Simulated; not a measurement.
Structures of equal composition on the (111) surface of fcc Ir: a layer of Si in place of the second plane; a layer of Si in place of the third plane. The slabs share one bottom face, and each structure is named by its start. These are constructed structures in small cells; real faces may alloy, dewet or reconstruct in larger ones, and not all known structures of the face are among them. Slabs of about 11 Å, Fermi-Dirac smearing of 0.1 eV. Bottom of the slabs: a bare face, its two planes held. Relaxed from the named starts with such symmetry as they have, on meshes of like density; energies extrapolated to zero smearing; spin only where a row says so; no spin-orbit coupling, no U. Brackets mark spin-polarised runs, whose order is one that fits the cell.

Computed with PBE (plane waves to 420 eV, PAW).

Problem. Order them by energy per 1x1 cell (lowest first) at the level PBE.

Solution. a layer of Si in place of the second plane (0.000 eV), a layer of Si in place of the third plane (0.586 eV)
